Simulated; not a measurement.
Band offsets of GaN less AlN at a (001) junction, both in the zinc blende type (AlN and GaN held in this type, which need not be the stable form) on the lattice of SiC, plain interfaces, from a 10/4 superlattice relaxed at PBE. Every level ran on that geometry; hybrids on coarser meshes.

Methods: PBE (plane waves to 420 eV, PAW); HSE06 (plane waves to 420 eV, PAW); HSE06 with spin-orbit coupling (plane waves to 420 eV, PAW). Geometries and values that name no level are of the first. Values not marked SOC have no spin–orbit coupling; PBE gaps are too small against experiment. Its k-point mesh 8×8×1, Fermi–Dirac width 0.01 eV. HSE06 ran on meshes of its own (6×6×5, 6×6×4, 6×6×1); its edges and gaps are taken over the mesh and over extra points off it, mostly where PBE has its edges.

| level | valence offset (eV) | conduction offset (eV) | alignment |
|---|---|---|---|
| PBE | +0.90 | -0.74 | type I |
| HSE06 edges, PBE line-up | (withheld) | (withheld) | (withheld) |
| HSE06 | (withheld) | (withheld) | – |
| HSE06+SOC | (withheld) | (withheld) | (withheld) |

Task: Some entries are withheld; supply them.

Result: 
- HSE06 edges, PBE line-up, valence offset (eV): +1.00
- HSE06 edges, PBE line-up, conduction offset (eV): -0.61
- HSE06 edges, PBE line-up, alignment: type I
- HSE06, valence offset (eV): +0.95
- HSE06, conduction offset (eV): -0.66
- HSE06+SOC, valence offset (eV): +0.95
- HSE06+SOC, conduction offset (eV): -0.66
- HSE06+SOC, alignment: type I

Against the last row, PBE's valence offset differs by -0.05 eV and its conduction offset by -0.08 eV (PBE less that row).
